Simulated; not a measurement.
For Nb2O5 (C2/c, No. 15, 14 atoms in the cell; start mp-604), LDA (PAW) gives:

- equilibrium volume per atom = 11.64 Å³/atom
- enthalpy of formation = -2.977 eV/atom

### Question
What does r²SCAN-D4 (PAW) give for the same quantities?

### Answer

- equilibrium volume per atom: 11.96 Å³/atom (grows by 2.7 %)
- formation enthalpy: -2.935 eV/atom (moves by +0.042 eV/atom)

Changes are worked out from the printed values.

Unless a cell is named, each level is at its own relaxed cell (LDA 11.64, r²SCAN-D4 11.96 Å³/atom).

Caveats: the relaxation could not lower the start's symmetry, so the cell can be a saddle point above a distorted one (LDA, r²SCAN-D4). The program's density-functional and Hartree–Fock values are scalar-relativistic unless marked +SOC, with PAW data made under PBE.

A start named mp-… is a Materials Project structure, which need not be a measured phase.
